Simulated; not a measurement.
Here is the system:

Host crystal: monolayer 1H MoS2, with a band gap (PBE, scalar-relativistic without spin-orbit coupling).

End structure of OH on monolayer 1H MoS2, one in a 3x3 cell, started at the site 'top S':

```yaml
crystal:
  lattice:
    - [9.55396, 0.00000, 0.00000]
    - [-4.77698, 8.27397, 0.00000]
    - [0.00000, 0.00000, 22.50000]
  atoms:
    - { symbol: Mo, position: [0.11168, 0.22219, 0.50086] }
    - { symbol: Mo, position: [0.11089, 0.55526, 0.49984] }
    - { symbol: Mo, position: [0.11082, 0.88885, 0.49961] }
    - { symbol: Mo, position: [0.44394, 0.22253, 0.50033] }
    - { symbol: Mo, position: [0.44444, 0.55556, 0.50000] }
    - { symbol: Mo, position: [0.44400, 0.88864, 0.50005] }
    - { symbol: Mo, position: [0.77777, 0.22200, 0.50018] }
    - { symbol: Mo, position: [0.77762, 0.55527, 0.49972] }
    - { symbol: Mo, position: [0.77770, 0.88861, 0.50006] }
    - { symbol: S, position: [0.22311, 0.11412, 0.56950] }
    - { symbol: S, position: [0.22244, 0.44615, 0.56958] }
    - { symbol: S, position: [0.22208, 0.77702, 0.56946] }
    - { symbol: S, position: [0.55575, 0.11038, 0.56970] }
    - { symbol: S, position: [0.55670, 0.44577, 0.56952] }
    - { symbol: S, position: [0.55537, 0.77762, 0.56949] }
    - { symbol: S, position: [0.88769, 0.11036, 0.56979] }
    - { symbol: S, position: [0.88883, 0.44458, 0.56935] }
    - { symbol: S, position: [0.88795, 0.77672, 0.56942] }
    - { symbol: S, position: [0.22213, 0.11169, 0.43053] }
    - { symbol: S, position: [0.22204, 0.44357, 0.43068] }
    - { symbol: S, position: [0.22193, 0.77770, 0.43039] }
    - { symbol: S, position: [0.55530, 0.11119, 0.43078] }
    - { symbol: S, position: [0.55487, 0.44386, 0.43046] }
    - { symbol: S, position: [0.55546, 0.77785, 0.43057] }
    - { symbol: S, position: [0.88941, 0.11114, 0.43089] }
    - { symbol: S, position: [0.88859, 0.44367, 0.43042] }
    - { symbol: S, position: [0.88884, 0.77785, 0.43032] }
    - { symbol: O, position: [0.22562, 0.17788, 0.64808] }
    - { symbol: H, position: [0.27102, 0.12091, 0.66972] }
```

Set-up: 29 atoms; mesh 2x2x1; 0.01 eV smearing; dipole correction on; single point; no symmetry held, on the structure that PBE left; spin-polarised, ending with about 1.0 μB a cell; orders that need a larger cell were not tried, no spin-orbit, no U, no dispersion correction. The program's check for a lower electronic state was not made. At the end it is bonded to S. In PBE it is, or lies within 0.03 eV of, the lowest of the starts that converged; the order may differ at this level.

A negative adsorption energy means that the adsorbate is more stable on the surface than in its reference.

**Question.** What change of the step from the bottom to the top vacuum level, against the clean slab does r2SCAN, at the PBE geometry and the start's symmetry give?

**Answer.** -0.12 eV

**Question.** What adsorption energy against H2O(g) − ½ H2(g) at the same level does r2SCAN, at the PBE geometry and the start's symmetry give?

**Answer.** 2.53 eV
